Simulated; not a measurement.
**CaF2 (model structure, started from the HfO2 type, Fm-3m, No. 225, 12 atoms in the cell): properties by level of theory**

```tsv
level (code)	lattice parameter a (Å)	cohesive energy (eV/atom)	band gap (eV)
PBE	5.511	___	7.14
PBE-D3(BJ)	___	5.48	___
r²SCAN	5.439	5.53	8.03
```

Task: Complete the blanks.

Result: 
- PBE, cohesive energy (eV/atom): 5.33
- PBE-D3(BJ), lattice parameter a (Å): 5.469
- PBE-D3(BJ), band gap (eV): 7.28

Computed values are for a static lattice.  Each level is taken at its own relaxed cell. Cutoffs differ between the levels. The program's density-functional and Hartree–Fock values are scalar-relativistic unless marked +SOC, with PAW data made under PBE.

The program's density-functional and Hartree–Fock values are scalar-relativistic unless marked +SOC, with PAW data made under PBE.

Free atoms are spin-polarised, in the lowest state found; at levels without +SOC their spin–orbit coupling is left out.

A model structure was made by putting elements into a prototype or built by hand; here it ended with the formula and space group of a phase in our tables.
